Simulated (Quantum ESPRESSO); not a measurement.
Output of a Quantum ESPRESSO run (abridged):

```
     Message from routine setup:
     using ibrav=0 with symmetry is DISCOURAGED, use correct ibrav instead
     G-vector sticks info
     --------------------
     sticks:   dense  smooth     PW     G-vecs:    dense   smooth      PW
     Sum        2077    1663    463                62847    44975    6615

     bravais-lattice index     =            0
     lattice parameter (alat)  =      12.2925  a.u.
     unit-cell volume          =    1313.4256 (a.u.)^3
     number of atoms/cell      =            4
     number of atomic types    =            2
     number of electrons       =        42.00
     number of Kohn-Sham states=           25
     kinetic-energy cutoff     =      40.0000  Ry
     charge density cutoff     =     200.0000  Ry
     scf convergence threshold =      1.0E-09
     mixing beta               =       0.7000
     number of iterations used =            8  plain     mixing
     Exchange-correlation=  SLA  PZ   NOGX NOGC
                           (   1   1   0   0   0   0   0)

     crystal axes: (cart. coord. in units of alat)
               a(1) = (   0.000000   0.707107   0.707107 )
               a(2) = (   0.707107   0.000000   0.707107 )
               a(3) = (   0.707107   0.707107   0.000000 )

     reciprocal axes: (cart. coord. in units 2 pi/alat)
               b(1) = ( -0.707107  0.707107  0.707107 )
               b(2) = (  0.707107 -0.707107  0.707107 )
               b(3) = (  0.707107  0.707107 -0.707107 )

     ./cs_lda_v1.uspp.F.UPF
     Pseudo is Ultrasoft + core correction, Zval =  9.0
     Using radial grid of  905 points,  6 beta functions with:
     Q(r) pseudized with  6 coefficients,  rinner =    1.500   1.500   1.500
                                                       1.500   1.500

     ./sb_lda_v1.4.uspp.F.UPF
     Pseudo is Ultrasoft + core correction, Zval = 15.0
     Using radial grid of  891 points,  6 beta functions with:
     Q(r) pseudized with  8 coefficients,  rinner =    1.350   1.350   1.350
                                                       1.350   1.350

     atomic species   valence    mass     pseudopotential
     Cs                9.00   132.90550     Cs( 1.00)
     Sb               15.00   121.76000     Sb( 1.00)

      8 Sym. Ops. (no inversion) found

   Cartesian axes

     site n.     atom                  positions (alat units)
         1        Cs     tau(   1) = (   1.0606602   1.0606602   1.0606602  )
         2        Cs     tau(   2) = (   0.3535534   0.3535534   0.3535534  )
         3        Cs     tau(   3) = (   0.7071068   0.7071068   0.7147930  )
         4        Sb     tau(   4) = (   0.0000000   0.0000000   0.0000000  )

     number of k points=     4  Fermi-Dirac smearing, width (Ry)=  0.0015
                       cart. coord. in units 2pi/alat
        k(    1) = (   0.0000000   0.0000000   0.0000000), wk =   0.2500000
        k(    2) = (  -0.3535534  -0.3535534   0.3535534), wk =   1.0000000
        k(    3) = (  -0.7071068   0.0000000   0.0000000), wk =   0.5000000
        k(    4) = (   0.0000000   0.0000000  -0.7071068), wk =   0.2500000

     Dense  grid:    62847 G-vectors     FFT dimensions: (  60,  60,  60)

     Smooth grid:    44975 G-vectors     FFT dimensions: (  50,  50,  50)

     Initial potential from superposition of free atoms

     starting charge      40.9045, renormalised to      42.0000

     Self-consistent Calculation

     iteration #  1     ecut=    40.00 Ry     beta= 0.70
     Davidson diagonalization with overlap
     ethr =  1.00E-02,  avg # of iterations =  2.0

     total energy              =    -373.54041953 Ry
     estimated scf accuracy    <       0.70496349 Ry

     iteration #  2     ecut=    40.00 Ry     beta= 0.70
     Davidson diagonalization with overlap
     ethr =  1.68E-03,  avg # of iterations =  4.2

     total energy              =    -373.48659567 Ry
     estimated scf accuracy    <       0.85356885 Ry

     iteration #  3     ecut=    40.00 Ry     beta= 0.70
     Davidson diagonalization with overlap
     ethr =  1.68E-03,  avg # of iterations =  2.2

     total energy              =    -373.77166650 Ry
     estimated scf accuracy    <       0.10062695 Ry

   [... 6 blocks of this kind left out ...]

     iteration # 10     ecut=    40.00 Ry     beta= 0.70
     Davidson diagonalization with overlap
     ethr =  2.02E-09,  avg # of iterations =  3.5

     total energy              =    -373.77300010 Ry
     estimated scf accuracy    <       0.00000001 Ry

     iteration # 11     ecut=    40.00 Ry     beta= 0.70
     Davidson diagonalization with overlap
     ethr =  3.01E-11,  avg # of iterations =  6.2

     End of self-consistent calculation

          k = 0.0000 0.0000 0.0000 (  5601 PWs)   bands (ev):

   -20.9256 -20.9255 -20.9255 -20.9220 -20.9219 -17.6433 -16.6919 -16.6509
    -4.5233  -4.5233  -4.5204  -3.6683  -3.6668  -3.6668  -3.2425  -3.2418
    -3.2418  -1.3262   5.5662   5.5662   5.5667   6.4152   6.9767   6.9796
     8.9944

          k =-0.3536-0.3536 0.3536 (  5600 PWs)   bands (ev):

   -20.9256 -20.9255 -20.9255 -20.9220 -20.9219 -17.6292 -16.6833 -16.6768
    -4.5958  -4.5942  -4.5762  -3.5409  -3.5401  -3.5371  -3.4301  -3.2911
    -3.2905  -1.0896   5.1186   5.4930   5.4931   8.0652   8.3890   8.3902
     8.6792

   [... 2 blocks of this kind left out ...]

     the Fermi energy is     6.2166 ev

!    total energy              =    -373.77300013 Ry
     estimated scf accuracy    <          2.9E-10 Ry
     smearing contrib. (-TS)   =      -0.00000042 Ry
     internal energy E=F+TS    =    -373.77299970 Ry

     The total energy is F=E-TS. E is the sum of the following terms:
     one-electron contribution =    -131.17076947 Ry
     hartree contribution      =      81.66143805 Ry
     xc contribution           =    -133.90677453 Ry
     ewald contribution        =    -190.35689375 Ry

     convergence has been achieved in  11 iterations

     Forces acting on atoms (cartesian axes, Ry/au):

     atom    1 type  1   force =     0.00000000    0.00000000    0.00073988
     atom    2 type  1   force =     0.00000000    0.00000000    0.00073988
     atom    3 type  1   force =     0.00000000    0.00000000   -0.00023200
     atom    4 type  2   force =     0.00000000    0.00000000   -0.00124777

     Total force =     0.001645     Total SCF correction =     0.000022

          total   stress  (Ry/bohr**3)                   (kbar)     P=      -13.53
  -0.00009195  -0.00000000   0.00000000          -13.53       -0.00        0.00
  -0.00000000  -0.00009195   0.00000000           -0.00      -13.53        0.00
  -0.00000000   0.00000000  -0.00009194           -0.00        0.00      -13.52

   JOB DONE.
```

### Question
Write an input that gives this output.

### Answer
Other spellings and defaults could give the same log, and not every line can be read from it. The input that was run (DFT, LDA (PZ), plane waves, GBRV 1.5 ultrasoft (LDA) pseudopotentials):

```fortran
&CONTROL
    calculation = 'scf'
    prefix = 'cs3sb'
    outdir = './tmp/'
    pseudo_dir = './'
    tprnfor = .true.
    tstress = .true.
/
&SYSTEM
    ibrav = 0
    nat = 4
    ntyp = 2
    ecutwfc = 40
    ecutrho = 200
    occupations = 'smearing'
    smearing = 'fermi-dirac'
    degauss = 0.00147
/
&ELECTRONS
    conv_thr = 1.0d-9
    mixing_beta = 0.7
/
ATOMIC_SPECIES
Cs   132.9055  cs_lda_v1.uspp.F.UPF
Sb   121.7600  sb_lda_v1.4.uspp.F.UPF
CELL_PARAMETERS {bohr}
   0.00000000     8.69210901     8.69210901
   8.69210901     0.00000000     8.69210901
   8.69210901     8.69210901     0.00000000
ATOMIC_POSITIONS {crystal}
Cs    0.75000000    0.75000000    0.75000000
Cs    0.25000000    0.25000000    0.25000000
Cs    0.50543500    0.50543500    0.49456500
Sb    0.00000000    0.00000000    0.00000000
K_POINTS {automatic}
2 2 2  0 0 0
```

The starting cell comes from a database of computed structures (which also holds hypothetical and non-ambient phases and stackings), without a prior relaxation at this level. Its lattice was rescaled by up to half a per cent. One atom was moved a little off its site on purpose.
